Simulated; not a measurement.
A 63-atom cell of In vacancy in zinc-blende InAs, charge 0, off equilibrium (a step of a relaxation). Level of theory: PBE, PAW (plane waves to 420 eV). 2×2×2 shifted k-points, spin-polarised from a moment of 1 μB. The relaxation began from host sites, with small random moves.

```
63
Lattice="12.371 0.000 0.000 0.000 0.000 -12.371 0.000 12.371 0.000" Properties=species:S:1:pos:R:3 pbc="T T T"
In    -0.006     3.098    -3.089
In     3.088     3.088     0.006
In     3.093     0.000    -3.084
As     1.542     4.639    -1.554
As     1.547     1.538    -4.638
As     4.647     1.551    -1.549
As     4.645     4.632    -4.639
In    -0.005     6.182     0.006
In     0.000     9.281    -3.102
In     3.100     9.280     0.006
In     3.084     6.186    -3.096
As     1.606    10.822    -1.540
As     1.542     7.734    -4.632
As     4.643     7.737    -1.540
As     4.633    10.818    -4.641
In     0.006    -0.003    -6.180
In     0.007     3.092    -9.274
In     3.088     3.086    -6.182
In     3.095    -0.003    -9.287
As     1.554     4.636    -7.727
As     1.509     1.535   -10.871
As     4.648     1.544    -7.731
As     4.639     4.630   -10.827
In     0.003     6.190    -6.193
In    -0.003     9.277    -9.287
In     3.094     9.270    -6.183
In     3.090     6.178    -9.275
As     1.541    10.821    -7.726
As     1.542     7.729   -10.818
As     4.640     7.729    -7.724
As     4.634    10.821   -10.831
In     6.191     0.007    -0.001
In     6.194     3.095    -3.095
In     9.279     3.100    -0.006
In     9.285     0.001    -3.099
As     7.736     4.632    -1.543
As     7.737     1.545    -4.647
As    10.779     1.560    -1.510
As    10.819     4.646    -4.640
In     6.192     6.191    -0.004
In     6.191     9.278    -3.100
In     9.279     9.277    -0.009
In     9.271     6.183    -3.090
As     7.735    10.823    -1.555
As     7.736     7.724    -4.640
As    10.830     7.726    -1.550
As    10.832    10.828    -4.644
In     6.193     0.005    -6.188
In     6.182     3.087    -9.284
In     9.283     3.089    -6.179
In     9.276    -0.003    -9.271
As     7.724     4.643    -7.730
As     7.730     1.539   -10.829
As    10.827     1.553    -7.727
As    10.823     4.642   -10.833
In     6.187     6.189    -6.194
In     6.189     9.275    -9.286
In     9.286     9.283    -6.188
In     9.278     6.194    -9.282
As     7.736    10.817    -7.733
As     7.726     7.732   -10.832
As    10.824     7.735    -7.740
As    10.884    10.826   -10.838
```

### Question
Which atoms (counted from 1) feel the largest forces, and how much energy is released by the end of this relaxation?

### Answer

```tsv
atom	Fx	Fy	Fz	size (eV/Å)
As38	0.45	-0.23	-0.17	0.54
As12	-0.47	0.01	0.03	0.48
In51	0.30	-0.17	-0.27	0.44
In9	0.17	0.23	0.32	0.42
```
Relaxation lowers the energy by 0.40 eV.
